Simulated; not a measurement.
## KBr, response to strain

The parent structure is KBr in the rock salt structure (space group Fm-3m, No. 225; a = 6.5491 Å).

Strains are applied to the cell and any free atomic positions relax.

The values are results of PBEsol, no spin-orbit coupling, not measurements.

Notes on the quantities. energy relative to the base: free energy F.

```json
[
 {"isotropic strain (%)": "-3", "energy relative to the base (meV/atom)": "15.6"},
 {"isotropic strain (%)": "-2.5", "energy relative to the base (meV/atom)": "?"},
 {"isotropic strain (%)": "-1.5", "energy relative to the base (meV/atom)": "3.7"},
 {"isotropic strain (%)": "-0.5", "energy relative to the base (meV/atom)": "0.4"},
 {"isotropic strain (%)": "0", "energy relative to the base (meV/atom)": "0.0"},
 {"isotropic strain (%)": "1", "energy relative to the base (meV/atom)": "1.4"},
 {"isotropic strain (%)": "2", "energy relative to the base (meV/atom)": "5.5"},
 {"isotropic strain (%)": "2.5", "energy relative to the base (meV/atom)": "8.5"},
 {"isotropic strain (%)": "3", "energy relative to the base (meV/atom)": "12.0"}
]
```

Problem. Fit ΔE = Aε² + Bε³ (ε in %) to the rows shown and predict the withheld row.

Solution. Least squares on the printed values gives A = 1.53 and B = -0.067 meV/atom (largest residual 0.1 meV/atom); this predicts 10.6 meV/atom, and the run gives 10.7 meV/atom, in agreement.

No phonon test of stability was made.
